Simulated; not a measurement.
A working input for Si (Fd-3m, 2 atoms in the cell) (DFT, PBEsol, plane waves, PAW files made with PBE):

Input:
```yaml
crystal:
  lattice:
    - [0.00000000, 2.70252500, 2.70252500]
    - [2.70252500, 0.00000000, 2.70252500]
    - [2.70252500, 2.70252500, 0.00000000]
  atoms:
    - { symbol: Si, position: [0.25000000, 0.25000000, 0.25000000] }
    - { symbol: Si, position: [0.00000000, 0.00000000, 0.00000000] }
kpoints:
  mp_grid: { grid: [11, 11, 11] }
hamiltonian:
  xc: pbesol
  pseudopotentials: { paw: { folder: ./paw }, kind: paw }
scf:
  occupations: { method: fermi_dirac, width: 0.01 }
output:
  forces: true
  eigenvalues: true
  stress: true
```

The run converged in 6 iterations: free energy E − TS (on the zero of these files) -1242.9854 eV; top of the valence band (on the code's own zero) 6.32 eV; gap on the k-point mesh 0.46 eV; pressure 1.53 GPa. Each of these slips is then made, one at a time:

(1)
```diff
-    - [0.00000000, 2.70252500, 2.70252500]
-    - [2.70252500, 0.00000000, 2.70252500]
-    - [2.70252500, 2.70252500, 0.00000000]
+    - [0.00000000, 1.43011500, 1.43011500]
+    - [1.43011500, 0.00000000, 1.43011500]
+    - [1.43011500, 1.43011500, 0.00000000]
```

(2)
```diff
+magnetization:
+  spin_orbit: true
```

Question: What happens in each case?

Answer: 
(1) Cell lengths in the wrong unit (bohr against Å). The run converged in 7 iterations without an error; against the sound input the free energy goes up by 60.8 eV/atom, the pressure goes from 1.53 to 4676 GPa and no clean gap remains on the mesh (levels overlap or are partly filled), against 0.46 eV before.

(2) Spin-orbit coupling without the non-collinear switch. The program stopped before any SCF iteration.
```
Error: 2 input errors — fix all and re-run
  1. inconsistent input (magnetization.spin_orbit, magnetization.noncollinear): true requires noncollinear: true — spin–orbit coupling acts on 2-spinor wavefunctions; set both flags
  2. inconsistent input (magnetization.spin_orbit, hamiltonian.pseudopotentials.kind): true requires a fully-relativistic ham [...]
```

The starting cell comes from a database of computed structures (which also holds hypothetical and non-ambient phases and stackings), without a prior relaxation at this level. Its lattice was rescaled by a random factor within 2.5 % of one. The program's pressure includes its estimate of the finite-basis (Pulay) stress.

Left out of this page: 3 runs of the series outside the window shown, repeating another row's setting, or not comparable.
